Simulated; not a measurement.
# PbF2: transverse stress against strain

PbF2 (fluorite, Fm-3m, 18.007 Å³/atom at rest, cube axes along x, y and z) under a strain ε along a cube axis (axis z), the other axes held. PBE in a plane-wave DFT program (PAW, default set), 420 eV, 10×10×10 Γ-centred mesh, Fermi-Dirac smearing 0.05 eV; ions are relaxed within the symmetry of each cell. Stress is positive for a compressed cell.

Here s stands for strain and y for stress xx.

| strain (%) | stress xx (GPa) |
|---|---|
| -1.50 | 0.77 |
| -1.00 | 0.50 |
| -0.50 | 0.25 |
| 0.00 | 0.00 |
| 0.50 | -0.24 |
| 1.00 | -0.47 |
| 1.50 | -0.69 |
| 3.00 | ? |

**Question.** Fit y against s with a straight line, and predict the withheld value at s = 3.00.

**Answer.** Means: s 0, y 0.017. About the means, the sum of products is -3.4050 and the sum of squares of s is 7.0000; the slope is their ratio. Least squares gives y = 0.017 - 0.4864·s. Residuals (row less fit): 0.023, -0.003, -0.010, -0.017, -0.014, -0.001, 0.023; standard error 0.018 (degrees of freedom: 5). The slope gives the elastic constant C12 = 49 ± 0.7 GPa. At the withheld row, y = 0.017 - 0.4864 × 3.0 = -1.442 GPa. The calculation gives -1.31 GPa, 0.132 GPa above the prediction (6.3 % of the range of y with the withheld value included). The row lies outside the fitted rows, so this is an extrapolation. From the scatter of the fitted rows alone, a prediction at this place has a standard error of 0.028 GPa, so the miss is 4.7 times that.

One order more, fitted to all 13 runs of the series, follows each within 0.01, so the miss is the next term of a smooth law. PbF2 is here the β form. Rows are the converged runs of the series near zero and its far end; series whose fitted rows scatter by over a few per cent of the range, as at a crossing or softening among them, aren't shown in this form. Most that stay on the fit to the last digits aren't either.
